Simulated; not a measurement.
SnS2 on SnS2 (SnS2 octahedral (1T); facing S atop S, which symmetry holds and which is mostly a maximum against sliding), space group P-6m2.

```yaml
crystal:
  lattice:
    - [3.66429, 0.00000, 0.00000]
    - [-1.83214, 3.17337, 0.00000]
    - [0.00000, 0.00000, 27.02000]
  atoms:
    - { symbol: S, position: [0.66667, 0.33333, 0.32272] }
    - { symbol: Sn, position: [0.00000, 0.00000, 0.37764] }
    - { symbol: S, position: [0.33333, 0.66667, 0.43251] }
    - { symbol: S, position: [0.33333, 0.66667, 0.56749] }
    - { symbol: Sn, position: [0.00000, 0.00000, 0.62236] }
    - { symbol: S, position: [0.66667, 0.33333, 0.67728] }
```

These are PBE+D3(BJ) (plane waves to 420 eV, PAW) values and carry that method's errors. Scalar-relativistic, without spin–orbit coupling. Its k-point mesh 9×9×1, Fermi–Dirac width 0.01 eV. A dipole correction is on.

**Question.** List the levels next to the gap at Γ of this cell's own (folded) zone, from the top of the valence band (the table ends after a fixed count of bands, which can cut a degenerate set).

**Answer.** 
```csv
band,E − E_v (eV)
v4,-0.118
v3,-0.118
v2,-0.088
v1,-0.088
c1,2.274
c2,2.659
c3,3.822
c4,3.871
```
